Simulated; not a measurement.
Some atoms of an NVE trajectory of Pt (fcc), cell Pt32, started from the crystal, held near 10 GPa [in the run: it stayed crystalline; mean temperature 313 K (target 300 K); density 21.28 g/cm³]; time step 4.0 fs, velocity Verlet. The numbers are results of PBE (plane waves, PAW), not measurements. On the run's last frame a denser k-mesh moved the forces by 0.028 eV/Å rms, the static pressure by 0.40 GPa and the free energy by -2 meV/atom, which is about how far such values are converged.

```
atom  mass (u)                 x y z (Å)                      v (Å/fs)                 F (eV/Å)
----  --------  ------------------------  ----------------------------  -----------------------
Pt3    195.084  2.04169 -0.15812 1.81001  -0.001413 -0.000819 0.000475   -0.5086 0.4566 -0.0114
Pt6    195.084  -0.01898 1.93410 5.79861   0.001358 -0.002020 0.002009  -0.1560 -1.1250 -0.6454
Pt9    195.084  0.12931 3.83172 -0.21094   0.001839 -0.000196 0.000648    -0.6007 0.2965 0.8524
Pt18   195.084   3.94052 1.86976 1.81764    0.000828 0.000094 0.001976   0.1798 -0.1454 -0.1237
```

### Question
Give their positions one step later.

### Answer
x' = x + vΔt + FΔt²/(2m), with 1 eV/(Å·u) = 0.0096485 Å/fs².
```
atom              x' y' z' (Å)
----  ------------------------
Pt3   2.03583 -0.16122 1.81191
Pt6   -0.01361 1.92558 5.80639
Pt9   0.13643 3.83105 -0.20801
Pt18   3.94390 1.87008 1.82550
```
